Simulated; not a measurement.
Input and report of a finite-temperature phonon run (PBE). The cell is fixed at its relaxed static size. Melting and transitions to other phases are not modelled. An odd repeat of the supercell leaves out some zone-boundary points, where instabilities often lie. No magnetic order is allowed for.

Input:
```yaml
crystal:
  lattice:
    - [0.0, 2.1233854407, 2.1233854407]
    - [2.1233854407, 0.0, 2.1233854407]
    - [2.1233854407, 2.1233854407, 0.0]
  atoms:
    - { symbol: N, position: [0.0, 0.0, 0.0] }
    - { symbol: Ti, position: [0.5, 0.5, 0.5] }
kpoints:
  mp_grid: { grid: [15, 15, 15] }
hamiltonian:
  xc: pbe
  pseudopotentials: { kind: paw }
scf:
  occupations: { method: fermi_dirac, width: 0.1 }
phonons:
  supercell: [3, 3, 3]
  self_consistent:
    temperatures: [300, 1500]
    max_frequency_error: 3.0
    max_frames: 240
checkpoint:
  write: run
output:
  stress: true
```

```
--- Phonons at temperature: the self-consistent harmonic approximation ---
  24 frames of 54 atoms (3×3×3 cells), in populations of 8, 8 at 1500 K and 8 at 300 K: nothing lacks frames
  of 24 their SCF's own steps read whether they stand on a minimum of the electronic energy; no probe, look outside the group or whole filling of a shell is made of a frame, whatever scf.lower_state_search; one on another minimum than the …
  at 300 K
    the largest error of a frequency is 0.12 times what was asked for; the fitted model misses 5.4 % of the forces, every mode counted alike and far frames for less, of frames that it was not fitted to; the frames count as 8.0 of this …
    softest of the free energy's second derivatives: 192.70 ± 0.41 cm⁻¹ at q 0.6667 0.6667 0.6667; not told ahead of this temperature's last population
    the crystal stands in this phase at this temperature, as far as these wave vectors tell
    the ions' mean positions are those at rest
    free energy -2887.015401 ± 0.000118 eV a cell, of which vibrations 0.106217; entropy 29.284 ± 0.046 J/(mol·K) of cells
      by the harmonic crystal on the mesh of its thermodynamic functions, with what the supercell's own 159 modes hold beyond it; by those alone vibrations 0.106217, entropy 29.284
      a free energy on a mesh is no bound; the supercell's own free energy is the best Gaussian's, an upper bound on the crystal's: what lies beyond it on the fitted surface stands below, to be added
    pressure 3.2061 ± 0.0579 GPa; at rest 0.1719, so that the ions' motion makes +3.0342
      stress (GPa, positive in compression): xx 3.2061 ± 0.0579, yy 3.2061 ± 0.0579, zz 3.2061 ± 0.0579, yz 0.0000 ± 0.0000, xz -0.0000 ± 0.0000, xy -0.0000 ± 0.0000
      by the supercell's own 159 modes alone, which lack the rigid motions: in the warmth about 1/54 of what the motion makes, which no ± holds; not to be laid beside figures on a mesh
    beyond the Gaussian, in the hollow that it stands in and those that the ions reach from there, by exact statistics on the surface that is fitted to the frames (rings of 6 beads):
      free energy -0.000610 ± 0.000055 eV a cell
      leaving out a pair of frames, or group of many, changes the fitted energy by up to 0.05 k_B T, T the rings' temperature (one standard deviation); of these ± those of the frequencies lack the bias that few frames leave, and those of …
      pressure +0.0225 ± 0.0159 GPa; with it, by the rings' own mean, 3.2286 ± 0.0520, so that the ions' motion makes +3.0567: by the supercell's own 159 modes alone, as the Gaussian's
      mean square displacement, over the three axes, of site 1 from 0, Ti, the most changed: 0.00844 ± 0.00004 Å², of which +0.00019 beyond the Gaussian's
      softest frequency by how far the rings' centres move (above zero always: no sign of whether the crystal stands): 192.63 ± 0.42 cm⁻¹ at q 0.0000 0.0000 0.3333
    frequencies (cm⁻¹; below zero: imaginary; ±: error) of the harmonic crystal, of the Gaussian, of the free energy's second derivatives, each in its own ascending order
      q 0.0000 0.0000 0.0000
           504.48      507.23 ±  1.21      501.48 ±  1.48
           504.48      507.23 ±  1.21      501.48 ±  1.48
           504.48      507.23 ±  1.21      501.48 ±  1.48
      q 0.0000 0.0000 0.3333, and 7 like it
           189.38      195.77 ±  0.41      192.70 ±  0.41
           189.38      195.77 ±  0.41      192.70 ±  0.41
           313.00      320.81 ±  1.13      316.70 ±  1.67
           522.27      526.18 ±  0.72      518.60 ±  0.78
           522.27      526.18 ±  0.72      518.60 ±  0.78
           563.71      569.25 ±  0.43      564.84 ±  0.62
      q 0.0000 0.3333 0.3333, and 5 like it
           222.35      230.80 ±  0.46      229.67 ±  0.44
           231.37      230.80 ±  0.46      229.67 ±  0.44
           231.37      242.77 ±  0.60      238.56 ±  1.35
           506.89      510.70 ±  1.40      505.42 ±  1.40
           506.89      510.70 ±  1.40      505.42 ±  1.40
           540.62      549.61 ±  0.79      544.57 ±  1.07
      q 0.0000 0.3333 0.6667, and 11 like it
           196.48      208.26 ±  0.74      205.38 ±  0.75
           250.03      266.33 ±  0.84      261.92 ±  1.86
           280.97      283.47 ±  0.55      281.01 ±  0.60
           513.82      521.85 ±  0.57      517.74 ±  0.66
           532.56      536.47 ±  0.44      529.83 ±  0.63
           547.42      556.76 ±  0.50      552.34 ±  0.67
  at 1500 K
    the largest error of a frequency is 0.23 times what was asked for; the fitted model misses 6.8 % of the forces, every mode counted alike and far frames for less, of frames that it was not fitted to; the frames count as 10.7 of this …
    softest of the free energy's second derivatives: 197.23 ± 0.84 cm⁻¹ at q 0.6667 0.0000 0.0000; not told ahead of this temperature's last population
    the crystal stands in this phase at this temperature, as far as these wave vectors tell
    the ions' mean positions are those at rest
    free energy -2887.910572 ± 0.000625 eV a cell, of which vibrations -0.788954; entropy 99.020 ± 0.090 J/(mol·K) of cells
      by the harmonic crystal on the mesh of its thermodynamic functions, with what the supercell's own 159 modes hold beyond it; by those alone vibrations -0.788954, entropy 99.020
      a free energy on a mesh is no bound; the supercell's own free energy is the best Gaussian's, an upper bound on the crystal's: what lies beyond it on the fitted surface stands below, to be added
    pressure 11.0916 ± 0.1135 GPa; at rest 0.1719, so that the ions' motion makes +10.9197
      stress (GPa, positive in compression): xx 11.0916 ± 0.1135, yy 11.0916 ± 0.1135, zz 11.0916 ± 0.1135, yz 0.0000 ± 0.0000, xz -0.0000 ± 0.0000, xy 0.0000 ± 0.0000
      by the supercell's own 159 modes alone, which lack the rigid motions: in the warmth about 1/54 of what the motion makes, which no ± holds; not to be laid beside figures on a mesh
    beyond the Gaussian, in the hollow that it stands in and those that the ions reach from there, by exact statistics on the surface that is fitted to the frames (rings of 2 beads):
      free energy -0.012382 ± 0.000413 eV a cell
      leaving out a pair of frames, or group of many, changes the fitted energy by up to 0.13 k_B T, T the rings' temperature (one standard deviation); of these ± those of the frequencies lack the bias that few frames leave, and those of …
      pressure +0.5528 ± 0.1057 GPa; with it, by the rings' own mean, 11.6447 ± 0.1447, so that the ions' motion makes +11.4728: by the supercell's own 159 modes alone, as the Gaussian's
      mean square displacement, over the three axes, of site 1 from 0, Ti, the most changed: 0.03598 ± 0.00035 Å², of which +0.00339 beyond the Gaussian's
      softest frequency by how far the rings' centres move (above zero always: no sign of whether the crystal stands): 196.62 ± 0.75 cm⁻¹ at q 0.0000 0.3333 0.0000
    frequencies (cm⁻¹; below zero: imaginary; ±: error) of the harmonic crystal, of the Gaussian, of the free energy's second derivatives, each in its own ascending order
      q 0.0000 0.0000 0.0000
           504.48      516.92 ±  3.29      493.77 ±  3.73
           504.48      516.92 ±  3.29      493.77 ±  3.73
           504.48      516.92 ±  3.29      493.77 ±  3.73
      q 0.0000 0.0000 0.3333, and 7 like it
           189.38      210.02 ±  0.57      197.23 ±  0.84
```

Cost: roughly 12 core-hours.

The program is an electronic-structure code.
